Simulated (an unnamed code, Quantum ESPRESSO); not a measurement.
# One structure in several programs: Lu (P-1, 2 atoms in the cell)

Self-consistent single point.

```
CELL_PARAMETERS angstrom
      3.51805     0.00000     0.00000
     -1.75903     3.04672     0.00000
      0.00000     0.00000     5.44608
ATOMIC_POSITIONS crystal
  Lu 0.33342 0.66561 0.25156
  Lu 0.66658 0.33439 0.74844
```

Shared settings, as the unnamed code writes them: kpoints.mp_grid.grid = 7 7 4; magnetization.spin_orbit = true; scf.occupations.method = fermi_dirac; scf.occupations.width = 0.1 eV. Potentials and cutoffs stand in the table.

```
code                                                                                          model  pressure (GPa)  largest force (eV/Å)   cutoff
----------------  ---------------------------------------------------------------------------------  --------------  --------------------  -------
Quantum ESPRESSO  PBE, spin-orbit coupling, PSlibrary fully relativistic PAW (PBE) pseudopotentials           -0.25                 0.080    55 Ry
unnamed                                             PBE with spin-orbit coupling, default PAW files           -0.47                 0.080  default
```

The spread over the programs that give each value: pressure within 0.22 GPa; largest force within 0.000 eV/Å.

The unnamed code's pressure is given at a fixed set of plane waves, as the other plane-wave codes print theirs; with its correction for the finite basis it is -0.42 GPa.

The starting cell comes from a database of computed structures (which also holds hypothetical and non-ambient phases and stackings), without a prior relaxation at this level. Its atoms were displaced at random from the sites of space group no. 194.

Left out of this page: Elk and FLEUR (not drawn, or without a comparable value).

Keys are those of the unnamed code.
